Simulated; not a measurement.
The starting structures come from a database of crystals and need not be the phases stable at ambient conditions.

Tunnelling through a barrier is set by its complex band structure: the current falls as exp(−2κd) with the smallest κ.

Here is the system:

```xyz
5
Lattice="4.1769 0.0000 0.0000 0.0000 4.2750 0.0000 0.0000 0.0000 4.1769" Properties=species:S:1:pos:R:3 pbc="T T T"
Sr     2.0884     1.8854     2.0884
Zr     0.0000     4.2553     0.0000
O      0.0000     2.2273     0.0000
O      0.0000     0.2107     2.0884
O      2.0884     0.2107     0.0000
```

Space group of this cell: P4mm. The cell is taken as given; by PBEsol its mean pressure is -7.1 GPa.

Transport runs along the normal of the first two printed cell vectors, the (100) plane of the conventional cell.

The gap is the functional's own, uncorrected, and κ follows it; spin-orbit coupling is left out. Mid-gap values are interpolated between the computed energies.

**Question.** Compute, with PBEsol, the band gap and the smallest decay constant κ at mid-gap.

**Answer.** Gap 3.25 eV on a 8×8×8 mesh; κ = 0.323 1/Å, at (0.000, 0.500) of the in-plane reciprocal vectors. At the zone centre, at the nearest computed energy, the slowest state has κ = 0.33 1/Å.
